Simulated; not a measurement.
## AuAl2: energy against strain

AuAl2 (fluorite, Fm-3m, 18.555 Å³/atom at rest) under an equal strain ε in the (111) plane with the normal axis free, as in a coherent film. PBE in a plane-wave DFT program (PAW, default set), 420 eV, 17×17×17 Γ-centred mesh, Fermi-Dirac smearing 0.10 eV; ions are relaxed within the symmetry of each cell.

Here s stands for strain and y for E less E0.

```csv
strain (%),E less E0 (meV/atom)
-1.25,3.31
-0.83,1.46
-0.42,0.36
0.00,0.00
0.42,0.39
0.83,1.49
1.25,3.34
2.50,?
```

### Question
Fit y against s with a parabola, and predict the withheld value at s = 2.50.

### Answer
Least squares gives y = 0.002 + 0.0154·s + 2.1281·s². Residuals (row less fit): 0.002, 0.005, -0.011, -0.002, 0.006, 0.009, -0.006; standard error 0.009 (degrees of freedom: 4). Twice the quadratic coefficient over the volume, 2 × 2.1281 meV × 10⁴ × 0.1602 / 18.555 Å³, is twice the biaxial elastic modulus of this plane = 368 ± 1.0 GPa. At the withheld row, y = 0.002 + 0.0154 × 2.50 + 2.1281 × 2.50² = 13.341 meV/atom. The calculation gives 13.08 meV/atom, 0.261 meV/atom below the prediction (2.0 % of the range of y in the table). The row lies outside the fitted rows, so this is an extrapolation. From the scatter of the fitted rows alone, a prediction at this place has a standard error of 0.034 meV/atom, so the miss is 7.7 times that.

One order more, fitted to all 13 runs of the series, follows each within 0.02, so the miss is the next term of a smooth law. In a metal these values are sensitive to mesh and smearing; energies are taken to zero smearing, stresses follow the free energy. Rows are the converged runs of the series near zero and its far end; series whose fitted rows scatter by over a few per cent of the range, as at a crossing or softening among them, aren't shown in this form. Most that stay on the fit to the last digits aren't either.
